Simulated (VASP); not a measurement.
ZnSe: stress against strain

ZnSe (zinc blende, F-43m, 21.630 Å³/atom and stress up to 0.15 GPa in the relaxed cell, cube axes along x, y and z) under an equal strain ε along x and y, with z held. LDA in VASP (plane waves, PAW), 480 eV, 10×10×10 Γ-centred mesh, Gaussian smearing 0.05 eV; ions are relaxed, or left where forces stay under 0.02 eV/Å, within the symmetry of each cell. Against the start cell, which lies near the measured one, the relaxed cell differs by -5.1 % in volume; the values below rest on it. Stress is positive for a compressed cell.

Here s stands for strain and y for stress xx.

| strain (%) | stress xx (GPa) |
|---|---|
| -1.50 | 2.67 |
| -1.00 | 1.79 |
| -0.50 | 0.95 |
| 0.00 | 0.15 |
| 0.50 | -0.62 |
| 1.00 | -1.35 |
| 1.50 | -2.05 |
| 3.00 | ? |

Q: Fit y against s with a straight line, and predict the withheld value at s = 3.00.

A: Means: s 0, y 0.220. About the means, the sum of products is -11.005 and the sum of squares of s is 7.0000; the slope is their ratio. Least squares gives y = 0.220 - 1.5721·s. Residuals (row less fit): 0.092, -0.002, -0.056, -0.070, -0.054, 0.002, 0.088; standard error 0.074 (degrees of freedom: 5). The slope gives the elastic constants C11 + C12 = 157 ± 3 GPa (± standard error of the fit, which holds the terms cut off). At the withheld row, y = 0.220 - 1.5721 × 3.0 = -4.496 GPa. The calculation gives -3.97 GPa, 0.526 GPa above the prediction (7.9 % of the range of y in the table). The row lies outside the fitted rows, so this is an extrapolation. From the scatter of the fitted rows alone, a prediction at this place has a standard error of 0.115 GPa, so the miss is 4.6 times that.

A polynomial of degree 2 through the 12 other runs of the series gives -3.93 there, so most of the miss is curvature that the fit leaves out. Rows are the converged runs of the series near zero and its far end, less any whose ions stayed unrelaxed beside relaxed ones; series whose fitted rows scatter by over a few per cent of the range, as at a crossing or softening among them, aren't shown in this form. Most that stay on the fit to the last digits aren't either.
